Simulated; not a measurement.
```yaml
crystal:
  lattice:
    - [4.10695, 0.00000, 0.00000]
    - [0.00000, 4.10695, 0.00000]
    - [0.00000, 0.00000, 20.27460]
  atoms:
    - { symbol: Sr, position: [0.00000, 0.00000, 0.00692] }
    - { symbol: O, position: [0.50000, 0.50000, 0.00011] }
    - { symbol: Sn, position: [0.50000, 0.50000, 0.10400] }
    - { symbol: O, position: [0.50000, 0.00000, 0.09729] }
    - { symbol: O, position: [0.00000, 0.50000, 0.09729] }
    - { symbol: Sr, position: [0.00000, 0.00000, 0.21221] }
    - { symbol: O, position: [0.50000, 0.50000, 0.20394] }
    - { symbol: Sn, position: [0.50000, 0.50000, 0.30751] }
    - { symbol: O, position: [0.50000, 0.00000, 0.30153] }
    - { symbol: O, position: [0.00000, 0.50000, 0.30153] }
    - { symbol: Sr, position: [0.00000, 0.00000, 0.41640] }
    - { symbol: O, position: [0.50000, 0.50000, 0.40761] }
    - { symbol: Sn, position: [0.50000, 0.50000, 0.51089] }
    - { symbol: O, position: [0.50000, 0.00000, 0.50509] }
    - { symbol: O, position: [0.00000, 0.50000, 0.50509] }
    - { symbol: Na, position: [0.00000, 0.00000, 0.60192] }
    - { symbol: O, position: [0.50000, 0.50000, 0.61294] }
    - { symbol: Ta, position: [0.50000, 0.50000, 0.70649] }
    - { symbol: O, position: [0.50000, 0.00000, 0.71133] }
    - { symbol: O, position: [0.00000, 0.50000, 0.71133] }
    - { symbol: Na, position: [0.00000, 0.00000, 0.79258] }
    - { symbol: O, position: [0.50000, 0.50000, 0.80756] }
    - { symbol: Ta, position: [0.50000, 0.50000, 0.90221] }
    - { symbol: O, position: [0.50000, 0.00000, 0.90682] }
    - { symbol: O, position: [0.00000, 0.50000, 0.90682] }
```

Calculation: PBE (plane waves to 420 eV, PAW). Scalar-relativistic, without spin–orbit coupling; the runs are not spin-polarised. Its k-point mesh 9×9×2, Fermi–Dirac width 0.05 eV.

### Question
This cell holds two materials in layers. Name them. One sets the in-plane lattice: how far is the other strained, in plane and along the normal, as a bulk crystal held on that lattice?

### Answer
A (001) superlattice of 3 unit cells of SrSnO3 and 2 of NaTaO3 (both in the cubic perovskite type), in-plane lattice that of SrSnO3; the cell holds Sr3O15Sn3Na2Ta2 (SrSnO3 and NaTaO3 held in this type, which need not be the stable form; untilted, as the cell's symmetry holds it, where a distortion can lie lower; ending in P4mm with a mean c/a of 0.99, so no longer cubic).
```
Property                                                                                   Value
-------------------------------------------------------------------------  ---------------------
strain of bulk NaTaO3 held on this lattice, in plane and along the normal  +3.27 %, then -0.98 %
```
